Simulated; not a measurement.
Consider a (111) superlattice of 4 double layers of BP and 14 of AlN (both in the zinc blende type), in-plane lattice that of AlN; the cell holds B4P4Al14N14 (AlN held in this type, which need not be the stable form).

The numbers are results of PBE (plane waves to 420 eV, PAW), not measurements. No spin–orbit coupling; PBE gaps are too small against experiment. Its k-point mesh 9×9×1, Fermi–Dirac width 0.01 eV.

Question: Predict its period and gap.

Answer: The period is 46.63 Å and the in-plane lattice vector is 3.113 Å. The strain of bulk BP held on this lattice, in plane and along the normal is -3.20 %, then +0.66 % and the PBE gap of the superlattice over the mesh and listed points off it is closed, bands overlapping by 0.9 eV.
